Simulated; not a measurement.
Model: Si(100) 2x1 dimer surface, one row of 4 dimers, 5 layers, bottom layer H-capped and fixed, every top atom capped by H; cell 7.7 x 15.3 Å; H removed to leave two bare sites on neighbouring dimers; about 5 Å thick over the host's atoms, 24 atoms held; the lower dihydride is canted and the layers over it are shifted sideways by a few tenths of an Å, alike in all states. Calculation: PBE-D3(BJ) (plane waves to 420 eV, PAW). Sampling: 2x1x1 k points. Some slab states were started with spin and the others were run without it. Slab thickness, cell and mesh are as stated and are not converged limits. No zero-point or entropy terms are included. Each state was relaxed from one prepared geometry.

One B2H6 a cell is brought to Si(100)-2x1:H with two bare sites on neighbouring dimers. Relaxed result near the molecule:

| atom | x (Å) | y (Å) | z (Å) |
|---|---|---|---|
| Si(3) | 4.061 | 4.486 | 7.531 |
| Si(7) | 4.720 | 6.403 | 6.383 |
| H(30) | 8.831 | 4.436 | 9.017 |
| Si(33) | 4.064 | 8.316 | 7.545 |
| H(59) | 8.827 | 8.309 | 9.017 |
| B(a0) | 4.853 | 7.108 | 10.154 |
| B(a1) | 6.317 | 6.129 | 10.243 |
| H(a2) | 5.364 | 6.308 | 11.113 |
| H(a3) | 5.850 | 6.938 | 9.304 |
| H(a4) | 4.854 | 8.220 | 10.594 |
| H(a5) | 3.857 | 6.566 | 9.752 |
| H(a6) | 7.333 | 6.614 | 10.647 |
| H(a7) | 6.268 | 5.000 | 9.847 |

### Question
What is the adsorption energy against the free B2H6 and the slab before, and how much of it is dispersion?

### Answer
-0.33 eV (negative: bound); the D3 term gives -0.33 eV of it. Its closest contacts to the rest of the cell: H(a7)...H(30) 2.75 Å, H(a6)...H(59) 2.79 Å, H(a5)...Si(33) 2.82 Å.
